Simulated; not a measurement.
Here is the system:

```
CELL_PARAMETERS angstrom
      3.16141     0.00000     0.00000
     -1.58071     2.72424     0.00000
      0.00000     0.00000     3.48634
ATOMIC_POSITIONS crystal
  Hf 0.00000 0.00000 0.00000
  B  0.66664 0.33329 0.50000
  B  0.33336 0.66671 0.50000
```

No spin polarisation.

All numbers come from PBE/PAW, without spin-orbit coupling. k-mesh 21×21×17 (Γ-centred); smearing 0.1 eV (Fermi–Dirac).

Task: What space group does the calculation give?

Result: Cmmm (No. 65).

Task: Estimate the band gap.

Result: Zero.

Task: What stress (xx, yy, zz, yz, xz, xy; compression positive) does the calculation give?

Result: (-2.9, -0.3, -0.6, 0.0, 0.0, 0.0) GPa.

The cells carry an imposed strain or load. No phonon test of stability was made. The final runs are not spin-polarised. The cell was made from HfB$_{2}$ (space group P6/mmm, No. 191) by this change: uniaxial strain ε_xx = +0.50 %.
